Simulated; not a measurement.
```yaml
crystal:
  lattice:
    - [4.07765, 0.00000, 0.00000]
    - [0.00000, 5.75065, 0.00000]
    - [0.00000, 0.00000, 7.74518]
  atoms:
    - { symbol: Ge, position: [0.00000, 0.00064, 0.00000] }
    - { symbol: Ge, position: [0.50000, 0.24345, 0.00000] }
    - { symbol: Zn, position: [0.50000, 0.49333, 0.25198] }
    - { symbol: S, position: [0.00000, 0.75037, 0.25352] }
    - { symbol: Zn, position: [0.00000, 0.01868, 0.50000] }
    - { symbol: S, position: [0.50000, 0.24981, 0.50000] }
    - { symbol: Zn, position: [0.50000, 0.49333, 0.74802] }
    - { symbol: S, position: [0.00000, 0.75037, 0.74648] }
```

Computed with PBE (plane waves to 420 eV, PAW). No spin–orbit coupling; PBE gaps are too small against experiment. Its k-point mesh 8×6×4, Fermi–Dirac width 0.01 eV.

Problem. This cell holds two materials in layers. Name them, and give its gap.

Solution. A (110) superlattice of 1 layers of Ge and 3 of ZnS (both in the zinc blende type), in-plane lattice that of Ge; the cell holds Ge2Zn3S3; the substrate's cell, relaxed on its own mesh, departs from cubic by 0.3 %.
- strain of bulk ZnS held on this lattice, in plane and along the normal = +5.93 and +5.64 %, then -3.21 %
- PBE gap of the superlattice over the mesh and listed points off it = under 0.05 eV, a closing that PBE's small gaps can cause
